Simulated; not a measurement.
Take GaN in the wurtzite structure (space group P6_3mc, No. 186; a = 3.183 Å, c = 5.186 Å) as the base.

The change: cell and atoms relaxed at a pressure of 45 GPa.

Levels (PAW, earlier PAW set): PBEsol (420 eV, without spin-orbit coupling); r2SCAN (500 eV, without spin-orbit coupling).

The geometry is relaxed with PBEsol.

- PBEsol width of the top valence band: 3.39 eV
- PBEsol lowest conduction level above the VBM at special points: Γ 2.96 eV; L 4.75 eV; K 4.84 eV; A 5.26 eV
- PBEsol pressure: 45.00 GPa

**Question.** Predict the width of the top valence band, lowest conduction level above the VBM at special points and pressure from r2SCAN.

**Answer.** The width of the top valence band grows by 0.04 eV, from 3.39 eV to 3.43 eV; the lowest conduction level above the VBM at special points changes from Γ 2.96 eV; L 4.75 eV; K 4.84 eV; A 5.26 eV to Γ 3.50 eV; L 5.40 eV; K 5.48 eV; A 5.92 eV; the pressure goes up by 1.61 GPa (45.00 GPa → 46.61 GPa).

Single points use the geometry relaxed with PBEsol. Their cutoffs differ, which shifts pressures a little. The levels and masses belong to the bands next to the band gap. Load acts through the strain it causes; cell and atoms are relaxed under it. No phonon test of stability was made. Tetrahedral semiconductors of this kind turn to denser phases somewhere between about 1 and 50 GPa; those were not computed, so compressed cells here can lie past the real transition.
